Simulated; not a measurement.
System: CsCl (Fm-3m, No. 225, 2 atoms in the cell; start COD 9008620; the formula has other measured phases). Method: G0W0@PBEsol (hard PAW, contour deformation, complete-basis limit).

Settings: largest k mesh 6×6×6 (not extrapolated in the mesh).

Cell (measured lattice):

```
CsCl
1.0
    0.00000     3.51000     3.51000
    3.51000     0.00000     3.51000
    3.51000     3.51000     0.00000
Cs Cl
1 1
Direct
  0.00000   0.00000   0.00000
  0.50000   0.50000   0.50000
```

Task: What does this level give for the band gap?

Result: 
- band gap = 7.62 eV

Note: cell and atoms aren't relaxed at this level; the gap holds a correction of +0.31 eV to the complete basis.

Spin–orbit coupling is not included.

Computing time: around 60 core-minutes (rough).

The program is a code for electronic structure.
